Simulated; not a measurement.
## Worked sum: formation energy of KC8 (P6/mmm) from the elements

Subject: the formation energy of KC8 (P6/mmm) from the elements. Reaction: K (bcc) + 8 C (graphite) → KC8 (P6/mmm). A negative value means that the right-hand side lies lower. The value is per atom of the solid.

KC8 (P6/mmm), 9 atoms in the cell; this is a structure built by hand that this text hasn't matched to a measured one. Conventional cell: a = 4.9705 Å, b = 4.9705 Å, c = 5.2608 Å, α = 90.00°, β = 90.00°, γ = 120.00°.

Method: PAW, neutral cells at 0 K with nuclei at rest, on structures from PBE+D3(BJ). The program runs with its default PAW set. Other levels take these structures, unless marked own geometry. The lattices are those relaxed with PBE+D3(BJ), so at other levels the solids can be strained, which adds to the spread.

Total energies of the cells in eV, at zero smearing width. They compare only within one column; the weights balance every element.

```csv
cell,atoms,weight,r2SCAN+D4,r2SCAN+D4 (own geometry)
KC8 (P6/mmm),9,+1,-3556.64882,-3556.65571
K (bcc),1,−1,-1542.47907,-1542.49918
C (graphite),4,−2,-1006.96431,-1006.97076
```

r2SCAN+D4: (-3556.64882) − (-1542.47907) − 2 × (-1006.96431) = -0.241 eV; dividing by 9 atoms gives -0.03 eV/atom.

r2SCAN+D4 (own geometry): (-3556.65571) − (-1542.49918) − 2 × (-1006.97076) = -0.215 eV; dividing by 9 atoms gives -0.02 eV/atom.

What follows from the r2SCAN+D4 value: A formula unit of KC8 has 9 atoms, so it forms with -0.0268 × 9 = -0.241 eV, or -23.3 kJ/mol at 96.485 kJ/mol per eV.
